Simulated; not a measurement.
Structure of amorphous In$_{9}$Ga$_{9}$Zn$_{9}$O$_{33}$N$_{2}$ (periodic cell): The frame is taken from the quench, at a set temperature of 300 K (mean kinetic temperature of the stretch 313 K), run with the CHGNet potential and a short-range wall. O and N atoms were pushed apart under 1.9 Å during the dynamics, to hinder bonds among them. The volume is set by the preparation, not predicted. It is a model cell: composition and starting density were chosen by hand, and all elements were melted together. The stretch lasted under a few ps.

```xyz
62
Lattice="9.1996 0.0000 0.0000 0.0000 9.1996 0.0000 0.0000 0.0000 9.1996" Properties=species:S:1:pos:R:3 pbc="T T T"
In     3.1884     8.7158     5.2163
In     4.3280     2.5496     6.4492
In     3.1984     5.8020     8.0953
In     4.0310     8.4127     1.8664
In     0.4418     4.1404     4.5533
In     8.8441     7.7560     6.2488
In     2.8554     2.3200     3.1223
In     5.8433     5.0470     2.2182
In     7.5795     0.7399     8.8868
Ga     0.7248     7.5572     0.1641
Ga     0.9547     7.3153     3.3459
Ga     9.1381     0.8623     2.5069
Ga     3.7923     5.4232     4.2838
Ga     5.5429     6.4060     6.1494
Ga     6.4598     4.1050     7.9045
Ga     6.6631     6.8440     0.0784
Ga     4.7098     2.2573     0.5485
Ga     0.1494     4.4973     7.6313
Zn     4.2212     8.7078     8.3386
Zn     2.1762     5.1608     1.6859
Zn     0.8746     1.3737     6.3650
Zn     8.4453     3.5755     1.5436
Zn     6.0429     1.5640     3.0121
Zn     6.4007     0.4817     5.6175
Zn     1.6800     2.0695     9.1353
Zn     6.8359     7.8795     3.5035
Zn     6.9615     4.0080     4.8826
O      0.9893     6.1663     7.9936
O      0.7518     2.4552     3.0872
O      6.8452     4.9061     0.3017
O      7.6742     4.7975     6.7095
O      2.2759     8.5587     3.1753
O      5.6379     5.5539     4.3799
O      8.7859     8.5570     3.5244
O      4.9001     3.0524     2.3358
O      5.0027     4.5689     6.7775
O      6.0186     2.2432     5.0239
O      0.6694     6.2838     4.8592
O      6.0402     2.3543     8.3095
O      9.1940     3.2175     8.9540
O      1.4726     8.8325     6.4566
O      7.8144     4.4141     3.1708
O      6.2678     7.1502     1.8280
O      0.6635     6.4836     1.7027
O      5.2252     6.8184     7.9698
O      3.6079     6.5983     5.7013
O      3.8966     6.0650     2.4033
O      8.2217     0.6371     6.7151
O      3.2876     1.2129     1.4721
O      2.8582     1.7595     5.1163
O      6.7804     7.6289     5.4276
O      0.8789     3.2783     6.4187
O      8.1884     7.8090     8.6704
O      5.5016     0.2529     0.4140
O      5.2292     9.0544     3.4820
O      2.4787     4.2954     3.7841
O      0.5448     0.4224     0.6429
O      7.6000     1.7657     1.6445
O      2.8132     7.6245     0.0292
O      4.5394     0.3176     6.6339
N      3.2255     2.8428     8.4654
N      3.2083     4.1538     0.1598
```

Level of theory: PBE, scalar-relativistic without spin-orbit coupling (plane waves to 420 eV, PAW). Sampling: the zone centre alone; Fermi-Dirac width 0.02 eV; no spin polarisation.

**Question.** What static pressure (without the ions' kinetic part) does the frame have on this sampling and cutoff?

**Answer.** 3.38 GPa

**Question.** Give the DFT forces beside those of the CHGNet potential, and the mean absolute difference of the components.

**Answer.** 
```csv
atom,Fx,Fy,Fz,Fx CHGNet,Fy CHGNet,Fz CHGNet
In1,-0.44,0.67,-0.47,-0.37,0.56,-0.50
In2,-1.04,-0.77,0.51,-0.40,-0.87,-0.26
In3,-0.06,0.34,-0.65,-0.03,0.19,-0.50
In4,-0.38,-1.08,0.10,-0.16,-0.99,0.10
In5,0.75,0.36,-0.62,0.40,0.30,-0.66
In6,0.59,-0.29,0.31,0.47,0.06,0.17
In7,0.61,-0.39,0.38,0.55,-0.33,0.44
In8,-0.59,-0.16,0.29,-0.54,-0.01,0.52
In9,0.11,0.78,-0.42,0.19,0.53,-0.20
Ga10,1.66,0.82,0.11,1.35,0.70,0.04
Ga11,-0.30,-0.54,-0.09,-0.05,-0.44,0.08
Ga12,0.26,0.36,-1.39,0.09,0.27,-0.98
Ga13,-0.60,0.93,-1.21,-0.38,0.79,-0.95
Ga14,-0.11,-0.17,-0.19,-0.05,0.11,-0.49
Ga15,-0.68,-0.73,0.13,-0.39,-0.52,-0.11
Ga16,0.40,0.19,-0.69,0.26,0.27,-0.62
Ga17,-1.18,-0.86,-0.61,-0.58,-0.86,-0.27
Ga18,0.42,0.06,0.35,0.24,-0.03,0.15
Zn19,-0.01,0.11,-0.79,-0.12,-0.02,-0.57
Zn20,0.82,-0.39,-0.44,0.66,-0.08,-0.21
Zn21,0.00,0.91,0.00,-0.12,0.60,-0.26
Zn22,0.37,-0.02,-0.52,0.25,-0.02,-0.28
Zn23,0.16,0.45,0.00,0.24,0.29,0.08
Zn24,0.34,-0.59,1.21,0.28,-0.48,1.05
Zn25,-1.12,-1.20,0.54,-1.01,-0.82,0.63
Zn26,0.33,-0.12,-0.45,0.30,-0.09,-0.32
Zn27,-0.95,-0.37,0.42,-0.65,-0.38,0.25
O28,-0.44,-0.68,-0.85,-0.25,-0.62,-0.42
O29,-0.86,-0.40,-0.25,-0.78,-0.34,-0.20
O30,0.23,0.92,0.42,0.28,0.77,0.32
O31,0.65,0.28,-0.52,0.60,0.06,-0.32
O32,0.91,0.00,1.03,0.63,0.00,0.76
O33,0.63,-1.18,-0.05,0.53,-0.82,0.01
O34,-1.48,0.77,0.14,-1.11,0.74,-0.14
O35,0.79,0.41,-0.49,0.54,0.42,-0.34
O36,-0.16,-0.05,0.16,-0.10,-0.20,0.26
O37,0.38,1.01,-0.45,0.11,1.01,-0.25
O38,-0.53,0.09,0.13,-0.44,0.00,0.05
O39,0.47,0.43,-0.16,0.15,0.53,-0.22
O40,-0.23,0.08,1.12,-0.03,0.17,0.60
O41,0.31,-1.02,-0.09,0.31,-1.06,-0.01
O42,0.35,0.00,-0.05,0.21,0.13,0.02
O43,0.17,-0.44,-0.33,0.30,-0.43,-0.41
O44,0.34,-0.69,0.20,0.16,-0.44,-0.02
O45,1.00,0.81,0.89,0.72,0.66,0.77
O46,0.02,0.75,0.66,-0.05,0.50,0.52
O47,-0.73,0.21,0.28,-0.45,0.09,0.32
O48,-1.25,-0.02,0.23,-1.05,-0.13,0.34
O49,-0.27,0.00,-0.45,-0.27,0.08,-0.84
O50,0.07,-0.39,-0.13,0.02,-0.28,0.00
O51,0.75,0.56,1.10,0.38,0.32,1.16
O52,-0.03,0.71,-0.77,0.05,0.59,-0.48
O53,-1.50,-0.51,-0.45,-1.15,-0.58,-0.19
O54,0.02,-0.09,0.05,0.02,0.06,0.18
O55,-0.02,0.42,0.92,-0.03,0.34,0.69
O56,-0.65,0.16,-0.19,-0.63,0.20,-0.13
O57,-0.23,-0.29,0.22,-0.15,-0.36,0.22
O58,-0.30,-0.95,1.33,-0.18,-0.76,0.90
O59,0.02,0.59,0.30,-0.14,0.45,0.22
O60,0.70,0.03,0.04,0.73,-0.01,-0.06
N61,1.13,0.46,0.40,0.78,2.45,1.37
N62,0.38,-0.28,-0.19,-0.09,-2.28,-1.00
```
(forces in eV/Å)
Mean absolute difference 0.187 eV/Å against an r.m.s. DFT component of 0.60 eV/Å.
